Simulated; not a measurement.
Start from Cu₃N (space group Pm-3m, No. 221; a = 3.827 Å).

(Cell as relaxed with PBE.)

Levels (PAW): PBE (420 eV, scalar-relativistic without spin-orbit coupling); PBEsol (420 eV, no spin-orbit coupling).

Each level relaxes its own structure.

```csv
quantity,PBE,PBEsol
volume per atom,14.01 Å³,…
lattice parameter a,3.827 Å,…
band gap,0.22 eV,…
```

Task: Predict the PBEsol column.

Result: 
- volume per atom, PBEsol: 13.34 Å³
- lattice parameter a, PBEsol: 3.765 Å
- band gap, PBEsol: zero

PBE's volume per atom lies 0.67 Å³ above PBEsol's (5.0 %); PBE's lattice parameter a lies 0.062 Å above PBEsol's (1.6 %); they disagree on the band gap. Neither level is exact; PBEsol is the comparison here, not a measurement.

Whether these cells are dynamically stable was not tested. The final runs are not spin-polarised. Gaps under 0.05 eV, about the width of the smearing, are given as zero. The zero or small gap of Cu3N can change with the level of theory.
